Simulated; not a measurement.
The parent structure is GaN in the wurtzite structure (space group P6_3mc, No. 186; a = 3.183 Å, c = 5.185 Å).

Levels (PAW): PBEsol (420 eV, without spin-orbit coupling); HSE06 (420 eV, spin-orbit coupling left out).

Its gap is 1.88 eV with PBEsol and 3.19 eV with HSE06.

It is then changed as follows: cell and atoms relaxed at a pressure of 18 GPa.

With PBEsol the gap becomes 2.40 eV.

Q: If the HSE06 correction stayed the same, what would the HSE06 gap be, and what does the HSE06 run give?

A: A rigid correction of +1.31 eV gives 3.71 eV. The HSE06 run gives 3.80 eV, so the correction itself changes by +0.09 eV.

Single points use the geometry relaxed with PBEsol. Load acts through the strain it causes; cell and atoms are relaxed under it. No phonon test of stability was made. Tetrahedral semiconductors of this kind turn to denser phases somewhere between about 1 and 50 GPa; those were not computed, so compressed cells here can lie past the real transition.
